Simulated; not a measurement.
**What biaxial strain +1.67 %, plane normal [111], relaxed out of plane does to Pt**

Consider Pt in the fcc (Cu type) structure (space group Fm-3m, No. 225; a = 3.972 Å; relaxed with 0.1 eV smearing). Axes: x, y, z lie along the cube axes.

Now apply this change: biaxial strain +1.67 %, plane normal [111], relaxed out of plane (Cartesian); in-plane vectors clamped, the third vector and the atoms free.

Calculations: PBE (PAW, no spin-orbit coupling). k-mesh 28×28×28 (Γ-centred); smearing 0.1 eV (Fermi–Dirac).

```tsv
quantity	base	changed	shift
volume per atom	15.67 Å³	15.90 Å³	+0.23 Å³
space group	Fm-3m (No. 225)	R-3m (No. 166)	–
shortest interatomic distance	5.308 bohr	5.273 bohr	-0.035 bohr
energy relative to the base (free energy F)	0 meV/atom	+7.9 meV/atom	+7.9 meV/atom
pressure (mean of the normal stresses, compression positive)	0.0 GPa	-3.1 GPa	-3.1 GPa
band gap	zero	zero	–
out-of-plane strain	–	-1.85 %	–
ratio −ε⊥/ε∥	–	1.11	–
mean in-plane stress (compression positive)	–	-4.7 GPa	–
```

Final structure (turned so that z lies along the plane normal):

```yaml
crystal:
  lattice:
    - [2.85558, 0.00000, 0.00000]
    - [1.42779, 2.47300, 0.00000]
    - [1.42779, -0.82433, 2.25091]
  atoms:
    - { symbol: Pt, position: [0.00000, 0.00000, 0.00000] }
```

Cost of the whole job for the changed cell (relaxation, final SCF and bands): very roughly 100 core-seconds.

Whether these cells are dynamically stable was not tested. The final runs are not spin-polarised.
